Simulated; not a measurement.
**Cubic perovskite CsCdF3: properties by level of theory**

| level (code) | lattice constant a (Å) | cohesive energy (eV/atom) |
|---|---|---|
| LDA | 4.380 | 4.14 |
| PBE | 4.554 | 3.43 |
| PBEsol | 4.461 | 3.66 |
| PBE0 | 4.503 | 3.35 |

Caveats: the relaxation could not lower the start's symmetry, so the cell can be a saddle point above a distorted one (LDA, PBE, PBEsol, PBE0). The program's density-functional and Hartree–Fock values are scalar-relativistic unless marked +SOC, with PAW data made under PBE.

Free atoms are spin-polarised, in the lowest state found; at levels without +SOC their spin–orbit coupling is left out.

The computed numbers hold no vibrational or temperature effects.

The program is a quantum-chemistry and plane-wave code.
